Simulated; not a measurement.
Subject: the strain energy of Al, cell A over cell B. The value is E(A) − E(B), in meV per atom.

A: Al (fcc, Fm-3m), 1 atom in the cell, strained: lattice held at the given values, k-point mesh 15×15×15 on the run's own vectors.
```
Al
1.0
    3.72246     0.00000     0.00000
    1.86123     3.22374     0.00000
    1.86123     1.07458     3.03937
Al
1
Direct
  0.00000   0.00000   0.00000
```

B: Al (fcc, Fm-3m), 1 atom in the cell, k-point mesh 26×26×26 on the run's own vectors.
```xyz
1
Lattice="0.0000 1.9916 1.9916 1.9916 0.0000 1.9916 1.9916 1.9916 0.0000" Properties=species:S:1:pos:R:3 pbc="T T T"
Al     0.0000     0.0000     0.0000
```

Computed with an electronic-structure code (plane waves, PAW), its PAW set soft_1, cutoff 420 eV, 500 eV for r2SCAN. The structures are at rest with PBE+D3(BJ), within the held lattices; other levels are single points on them. Neutral cells; Fermi-Dirac smearing of at most 0.10 eV in the solids, energies taken to zero width. The lattices are those relaxed with PBE+D3(BJ) or held as stated, so at other levels the solids can be strained, which adds to the spread. A dispersion term (D3(BJ), or D4 for r2SCAN) was computed beside these levels and is taken off wherever the name lacks it. Nuclei at rest; no vibrational terms. No phonons were computed, so the higher form may be unstable once its symmetry is let go.

**Question.** What value does PBE+D3(BJ) give?

**Answer.** 1090 meV/atom for A less B, so Al (fcc, Fm-3m) (B) lies lower.

**Question.** List the value at the remaining levels and say how far they part.

**Answer.** 
| Method | value (meV/atom) | less PBE+D3(BJ) |
|---|---|---|
| PBE | 1207 | 117 |
| r2SCAN | 1414 | 324 |
| r2SCAN+D4 | 1342 | 252 |

The levels span 324 meV/atom, from PBE+D3(BJ) (1090) to r2SCAN (1414).

The program is a code for electronic structure.
